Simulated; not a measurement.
We consider SrSnO3 (I4/mcm, No. 140, 10 atoms in the cell; start mp-12867; a measured phase of this formula has another space group), described by LDA (PAW).

Run with plane-wave cutoff 520 eV, 8×8×8 k mesh, Fermi–Dirac smearing 0.01 eV, scalar-relativistic PAW data made under PBE.

Cell (relaxed at this level):

```xyz
10
Lattice="-2.7999 2.7999 4.0818 2.7999 -2.7999 4.0818 2.7999 2.7999 -4.0818" Properties=species:S:1:pos:R:3 pbc="T T T"
Sr     0.0000     2.7999     2.0409
Sr     2.7999     0.0000     2.0409
Sn     0.0000     0.0000     0.0000
Sn     0.0000     0.0000     4.0818
O      1.7263    -1.0735     4.0818
O      1.0735     3.8734     0.0000
O      1.0735     1.7263     4.0818
O      1.7263     1.0735     0.0000
O      0.0000     0.0000     2.0409
O      0.0000     0.0000     6.1228
```

### Question
Estimate the band gap that the calculation returns.

### Answer

- band gap: 2.17 eV (on the SCF k mesh)

Note: the relaxation could not lower the start's symmetry, so the cell can be a saddle point above a distorted one.

Spin–orbit coupling is not included.

Computed values are for the static lattice.

Cost on a shared machine: around 110 core-seconds (rough).

A start named mp-… is a Materials Project structure, which need not be a measured phase.
